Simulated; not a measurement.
Take a 12-atom supercell of GeO₂ in the rutile structure (space group P4_2/mnm, No. 136; a = 4.4105 Å, c = 2.8702 Å) at its relaxed geometry as the base.

Level of theory: DFT with r2SCAN, PAW potentials and a 500 eV plane-wave cutoff, spin-orbit coupling left out.

Base values:

| Item | Result |
|---|---|
| Pressure | 0.0 GPa |
| Mean distance from the defect site to its nearest host atoms | 1.88 Å |

Now apply this change: a neutral Co on a Ge site (arrangement B), atoms relaxed at fixed cell, starting from a slightly rattled geometry.

Tabulated Pauling electronegativity and covalent radius: Ge 2.01, 1.20 Å; Co 1.88, 1.26 Å.

### Question
Predict the new largest displacement of a host atom from its site in the perfect cell, pressure and mean distance from the defect site to its nearest host atoms.

### Answer
The largest displacement of a host atom from its site in the perfect cell comes out as 0.01 Å; the pressure goes from zero to -3.7 GPa; the mean distance from the defect site to its nearest host atoms hardly moves (1.88 Å against 1.87 Å).

The cell is small, so the values are those of an ordered compound at a high defect concentration; dilute-limit values will differ. No Hubbard U is applied and the magnetic state is the run's own (CoGe3O8 magnetic); small cells can't hold the antiferromagnetic order that many such compounds have, so gaps and moments can be off. The defect cell is spin-polarised and ends with 1.0 μB.
